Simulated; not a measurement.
System: SiO₂ (P4₁2₁2, No. 92). Method: PBE (plane waves, PAW).

Run with plane-wave cutoff 520 eV, 8×8×6 k mesh (along the axes of the cell as run), Fermi–Dirac smearing 0.01 eV, scalar-relativistic PAW data made under PBE.

Shape and atoms are relaxed at each volume.

The direct gap at Γ against volume; x = 100 ln(V/15.314 Å³). One gap is withheld.

| V (Å³/atom) | x | gap (eV) |
|---|---|---|
| 14.701 | -4.09 | 5.571 |
| 15.008 | -2.02 | 5.541 |
| 15.314 | 0.00 | 5.511 |
| 15.620 | 1.98 | 5.482 |
| 15.926 | 3.92 | ? |

**Question.** Fit a straight line to the rows shown, give the volume deformation potential and predict the withheld gap.

**Answer.** Means of the 4 rows: x̄ = -1.032, ȳ = 5.5263 eV. Σ(x − x̄)(y − ȳ) = -0.3004 and Σ(x − x̄)² = 20.465, so the slope is -0.0147 eV per unit of x, and dE_g/d ln V = -1.5 eV. At x = 3.92: 5.5263 + (-0.0147) × (3.92 − (-1.032)) = 5.454 eV. The run gives 5.454 eV, on the line to within 0.001 eV.

Note: the relaxed PBE volume (15.314 Å³/atom) lies well above that of the published cell (14.109 Å³/atom).
